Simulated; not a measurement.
# Carrier doping in Ta2O5

Consider Ta2O5 (space group Pmmm, No. 47; a = 3.670 Å, b = 3.859 Å, c = 6.433 Å; a cell from a computed database, its experimental status unchecked).

Carriers are added at fixed cell with a uniform background, and the atoms are relaxed within that cell and its symmetry, so the gaps include the atoms' response; the Fermi–Dirac width is that of 300 K.

Level of theory: DFT with PBEsol, PAW potentials and a 420 eV plane-wave cutoff, spin-orbit coupling left out, without spin polarisation (magnetic states of the doped cells were not tried).

Notes on the quantities. Fermi level from band edge: Fermi level relative to the doped band's edge (positive inside the band; to 0.05 eV).

```tsv
case	gap between the host's bands	Fermi level from band edge	gap character
undoped	0.32 eV	–	indirect, S–R line → X
electrons 2.0×10^21 cm⁻³	0.71 eV	+0.25 eV	indirect, S → X
electrons 7.0×10^21 cm⁻³	1.56 eV	+0.45 eV	indirect, R → Γ
electrons 1.0×10^22 cm⁻³	1.91 eV	+0.55 eV	indirect, R → Γ
electrons 2.0×10^22 cm⁻³	2.52 eV	+0.80 eV	indirect, R → Γ
holes 2.0×10^21 cm⁻³	0.93 eV	+0.25 eV	indirect, S → X
holes 7.0×10^21 cm⁻³	1.44 eV	+0.40 eV	indirect, S → X
holes 1.0×10^22 cm⁻³	1.59 eV	+0.50 eV	indirect, S → X
holes 2.0×10^22 cm⁻³	2.21 eV	+0.65 eV	indirect, S → X
```

Carriers are added with a uniform compensating background; total energy and stress of such cells depend on the potential's zero and are not compared; many-body gap narrowing is missing at this level. With Ta present, leaving out spin-orbit coupling can change the band edges. Whether these cells are dynamically stable was not tested. Real Ta2O5 is a wide-gap insulator: the small undoped gap belongs to this high-symmetry cell and to PBEsol, which underestimates gaps.
